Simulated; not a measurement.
Formation energy of the charge states +1 and 0 of Li interstitial in diamond (start: void with 4C nearest; 64-site cell, 2×2×2 shifted sampling) against the Fermi level, impurity bounded by its compound with the host (Δμ(Li) = -1.72 eV, bounded by LiC12 (P6/mmm); only phases computed here count, gases as isolated molecules at 0 K). Carbon is held at diamond's energy, which PBE puts 0.14 eV per atom above carbon's most stable phase; with twelve C per Li in LiC12, this makes up most of Δμ(Li) and shifts both lines alike. These are PBE, PAW (plane waves to 420 eV) values and carry that method's errors.

Cell and caveats: 64-site cell; 2×2×2 shifted k-points; host gap 4.13 eV; charged states image-corrected; energies good to tenths of an eV at best, apart from PBE's error in Δμ(Li).

| E_F − E_VBM (eV) | q = +1 | q = 0 |
|---|---|---|
| 0.00 | 6.17 | 10.17 |
| 0.52 | 6.68 | 10.17 |
| 1.03 | 7.20 | 10.17 |
| 1.55 | 7.71 | 10.17 |
| 2.06 | 8.23 | 10.17 |
| 2.58 | 8.75 | 10.17 |
| 3.10 | 9.26 | 10.17 |
| 3.61 | 9.78 | 10.17 |
| 4.13 | 10.29 | 10.17 |

Crossings of the lowest lines: (+1/0) at 4.00 eV. This is so close to the conduction band edge (4.13 eV) that the cell can't settle whether the neutral state is bound.
